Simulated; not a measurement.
Given:

End structure of the (100) surface of TiAl3 in its 1x1 cell (cut with top plane 3 Al + Ti, bottom plane 3 Al + Ti), outermost plane spacing 1.92 Å in the ideal cut:

```
CELL_PARAMETERS angstrom
      3.84619     0.00000     0.00000
      0.00000     8.61940     0.00000
      0.00000     0.00000    26.00000
ATOMIC_POSITIONS crystal
  Al 0.50000 0.00000 0.31582
  Al 0.00000 0.74617 0.31320
  Al 0.00000 0.25383 0.31320
  Ti 0.50000 0.50000 0.31520
  Al 0.00000 0.50000 0.38808
  Al 0.50000 0.25001 0.38755
  Al 0.50000 0.74999 0.38755
  Ti 0.00000 0.00000 0.38953
  Al 0.50000 0.00000 0.46261
  Al 0.00000 0.74961 0.46274
  Al 0.00000 0.25039 0.46274
  Ti 0.50000 0.50000 0.46328
  Al 0.00000 0.50000 0.53739
  Al 0.50000 0.24961 0.53726
  Al 0.50000 0.75039 0.53726
  Ti 0.00000 0.00000 0.53672
  Al 0.50000 0.00000 0.61192
  Al 0.00000 0.75001 0.61245
  Al 0.00000 0.24999 0.61245
  Ti 0.50000 0.50000 0.61047
  Al 0.00000 0.50000 0.68418
  Al 0.50000 0.24617 0.68680
  Al 0.50000 0.75383 0.68680
  Ti 0.00000 0.00000 0.68480
```

Set-up: 24 atoms, Al18Ti6, 9.6 Å thick at the start (thin: gaps and levels are the slab's own); mesh 10x5x1; 0.1 eV smearing; dipole correction on; single point; on the structure that PBE left under its start's symmetry; no spin, no spin-orbit, no U.

Question: What surface energy (mean of both faces) does r2SCAN, at the PBE geometry give?

Answer: 1.97 J/m²

Question: What is the computed work function of the top face (r2SCAN, at the PBE geometry)?

Answer: 4.40 eV
